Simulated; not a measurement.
## The (100) surface of spinel ZnGa2O4 in its 1x1 cell (cut with top plane Zn, bottom plane Zn), relaxed from an ideal cut (the real face may reconstruct), outermost plane spacing 0.96 Å in the ideal cut (one of several cuts of this face), with 1 Zn a cell over the bulk's ratio

Calculation: PBE (plane waves to 420 eV, PAW).

Slab: 36 atoms, Ga10O20Zn6, 10.6 Å thick at the start; k 5x5x1, smearing 0.025 eV, dipole-corrected; all atoms relaxed; held to the start's symmetry, so lower structures may exist; no spin (in PBE a spin-polarised start ends no clearly lower), no spin-orbit, no U. The slab shows no gap over 0.04 eV on its mesh.

```json
{
  "work_function_of_the_top_face": "3.84 eV",
  "ionisation potential (bulk valence edge below the top vacuum level)": "6.71 eV",
  "energy_released_by_relaxation": "1.25 eV",
  "cost": "about 10 core-minutes (a rough figure)"
}
```
